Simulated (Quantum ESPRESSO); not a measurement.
# Short convergence ladders for Te (P3_121, 3 atoms in the cell)

```yaml
crystal:
  lattice:
    - [2.21885, -3.84316, 0.00000]
    - [2.21885, 3.84316, 0.00000]
    - [0.00000, 0.00000, 5.90035]
  atoms:
    - { symbol: Te, position: [0.00000, 0.26300, 0.66667] }
    - { symbol: Te, position: [0.73700, 0.73700, 0.00000] }
    - { symbol: Te, position: [0.26300, 0.00000, 0.33333] }
```

Base method: LDA (PZ), GBRV 1.5 ultrasoft (LDA) pseudopotentials (plane waves; Quantum ESPRESSO).

Base settings: ecutwfc = 40 Ry; ecutrho = 200 Ry; occupations = smearing; smearing = fd; degauss = 0.00147 Ry; potentials = {Te: te_lda_v1.uspp.F.UPF}; K_POINTS = automatic 5 5 2 0 0 0; conv_thr = 1e-11 Ry.

Core times come from one kind of shared machine, to one figure; runs under 30 s give none.

The mean ε∞ below is far above tellurium's measured one: LDA makes the gap too small, and the 5 5 2 mesh is too coarse for a dielectric constant. Only its changes along each ladder are of use, and they hold for this mesh.

**Zone-centre phonons against the cutoff**

In this ladder: occupations = fixed; smearing = default; degauss = default; nbnd = 15; ph.x.tr2_ph = 1e-14; ph.x.fildyn = dyn.G; ph.x.epsil = true; dynmat.x.fildyn = dyn.G; dynmat.x.asr = simple. Moved along: ecutrho.

The mesh stays at the base's, so the ladder's end is converged at best in this setting alone.

Only quantities that move along the ladder and can be compared are tabulated; the gap is left out on so coarse a mesh.

```csv
ecutwfc,mean ε∞,core time / last (rough)
20 Ry,64.521,0.3
28 Ry,64.560,0.5
40 Ry,64.581,0.8
48 Ry,64.587,1
```

Coarsest ecutwfc that holds the mean ε∞ within 0.05 of the last step, with all finer ones: 28 Ry; the step before is off by 0.067.

**Zone-centre phonons against the SCF threshold**

In this ladder: occupations = fixed; smearing = default; degauss = default; nbnd = 15; ph.x.tr2_ph = 1e-14; ph.x.fildyn = dyn.G; ph.x.epsil = true; dynmat.x.fildyn = dyn.G; dynmat.x.asr = simple.

The mesh stays at the base's, so the ladder's end is converged at best in this setting alone.

Only quantities that move along the ladder and can be compared are tabulated; the gap is left out on so coarse a mesh.

```csv
conv_thr,mean ε∞,core time / last (rough)
7.3e-05 Ry,64.934,0.8
7.3e-07 Ry,64.581,0.8
7.3e-09 Ry,64.584,0.8
7.3e-13 Ry,64.581,1
```

Coarsest conv_thr that holds the mean ε∞ within 0.1 of the last step, with all finer ones: 7.3e-07 Ry; the step before is off by 0.35.

**The force threshold of a relaxation**

On Te (C2, 3 atoms in the cell): one atom moved by 0.15 angstrom.

In this ladder: calculation = relax; tprnfor = default; tstress = default.

The mesh stays at the base's, so the ladder's end is converged at best in this setting alone.

Only quantities that move along the ladder and can be compared are tabulated; the gap is left out on so coarse a mesh.

| forc_conv_thr | free energy less the last step's (meV/atom) | largest force left (eV/Å) | relaxation steps | core time / last (rough) |
|---|---|---|---|---|
| 0.0078 Ry/bohr | 0.54 | 0.0817 | 5 | 0.5 |
| 0.0019 Ry/bohr | 0.22 | 0.0530 | 7 | 0.6 |
| 0.00078 Ry/bohr | 0.03 | 0.0226 | 10 | 0.8 |
| 3.9e-05 Ry/bohr | 0.00 | 0.0004 | 14 | 1 |

Coarsest forc_conv_thr in the ladder that leaves no force above 0.02 eV/Å: 3.9e-05 Ry/bohr; the step before leaves 0.0226 eV/Å.

Coarsest forc_conv_thr that holds the free energy within 0.5 meV/atom of the last step, with all finer ones: 0.0019 Ry/bohr; the step before is off by 0.54 meV/atom.

On the base run: the starting cell has typed, rounded lattice constants, without a prior relaxation at this level. Its lattice was rescaled by up to half a per cent.
